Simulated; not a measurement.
Start of a relaxation of GaN-ML on WS2 (WS2 trigonal-prismatic (1H); facing atoms over hollows or bridges; GaN-ML a predicted or substrate-bound sheet, here free; layers strained to one cell):

```
CELL_PARAMETERS angstrom
      3.15936     0.00000     0.00000
     -1.57968     2.73608     0.00000
      0.00000     0.00000    24.49000
ATOMIC_POSITIONS crystal
  S  0.66667 0.33333 0.36750
  W  0.33333 0.66667 0.43160
  S  0.66667 0.33333 0.49571
  Ga 0.33333 0.66667 0.63250
  N  0.00000 0.00000 0.63250
```

Calculation: PBE+D3(BJ) (plane waves to 420 eV, PAW). No spin–orbit coupling. Its k-point mesh 12×12×1, Fermi–Dirac width 0.01 eV. A dipole correction is on.

Held fixed: the whole cell; free forces relaxed under 0.012 eV/Å.

Task: What does it relax into, and how much energy is released?

Result: The energy falls by 0.011 eV, and the end has space group P3m1, which the start had and the run cannot lower; the largest move of an atom within the cell is 0.149 Å (Ga4).

```
CELL_PARAMETERS angstrom
      3.15936     0.00000     0.00000
     -1.57968     2.73608     0.00000
      0.00000     0.00000    24.49000
ATOMIC_POSITIONS crystal
  S  0.66667 0.33333 0.37102
  W  0.33333 0.66667 0.43539
  S  0.66667 0.33333 0.49968
  Ga 0.33333 0.66667 0.62642
  N  0.00000 0.00000 0.62731
```
